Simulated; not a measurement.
Starting structure for F on the 1x1 (0001) surface of corundum (cut with top plane Al), one in a 1x1 cell, started at the site 'hollow Al-O-O-O over O at depth 2.3 Å'.

Host crystal: corundum, with a band gap (PBE, scalar-relativistic without spin-orbit coupling).

```xyz
21
Lattice="4.8088 0.0000 0.0000 -2.4044 4.1645 0.0000 0.0000 0.0000 27.5000" Properties=species:S:1:pos:R:3 pbc="T T T"
Al     2.4044     1.3882    10.3794
O      1.5165     2.8397    10.4714
O     -0.8131     4.0580    10.4714
O     -0.7034     1.4313    10.4714
Al     0.0000     0.0000    11.3378
Al     0.0000     2.7763    11.6260
O      0.7586     1.2920    12.6382
O     -1.6648     2.8615    12.6382
O      3.3105     0.0110    12.6382
Al     2.4044     1.3882    13.5459
Al     0.0000     0.0000    13.9541
O      3.9026     1.3772    14.8618
O      1.6648     2.6911    14.8618
O      1.6458     0.0962    14.8618
Al     0.0000     2.7763    15.8740
Al     2.4044     1.3882    16.1622
O      0.7034     4.1214    17.0286
O      0.8131     1.4946    17.0286
O     -1.5165     2.7130    17.0286
Al     0.0000     0.0000    17.1206
F     -0.8505     4.1429    18.0806
```

The numbers are results of PBE (plane waves to 420 eV, PAW), not measurements.

Slab: 21 atoms, 6.7 Å thick at the start under the adsorbate (thin: gaps and levels are the slab's own); k 6x6x1, smearing 0.01 eV, dipole-corrected; 9 atoms held, the rest relaxed; no symmetry held; spin-polarised, no spin-orbit, no U, no dispersion correction. Held atoms (counted from 1): 1, 2, 3, 4, 5, 6, 7, 8, 9.

**Question.** Which atoms move most when this structure relaxes, how far, and what energy is gained?

**Answer.** the energy falls by 4.90 eV. The run ends with a moment of 1.0 μB a cell, that of one unpaired electron. At the end it is bonded to Al. In PBE it is, or lies within 0.03 eV of, the lowest of the starts that converged. Moves over a fifth of the largest (Å, atoms counted from 1):

```csv
atom,Δx,Δy,Δz
F21,-1.56,0.02,1.32
Al20,-0.01,0.00,0.64
```

Path of the relaxation:

| step | E − E_final (eV) | largest force component (eV/Å) |
|---|---|---|
| 1 | 4.898 | 6.681 |
| 3 | 2.155 | 1.919 |
| 5 | 0.910 | 1.054 |
| 7 | 0.409 | 0.779 |
| 8 | 0.259 | 0.593 |
| 10 | 0.069 | 0.249 |
| 12 | 0.001 | 0.029 |
| 14 | 0.000 | 0.027 |
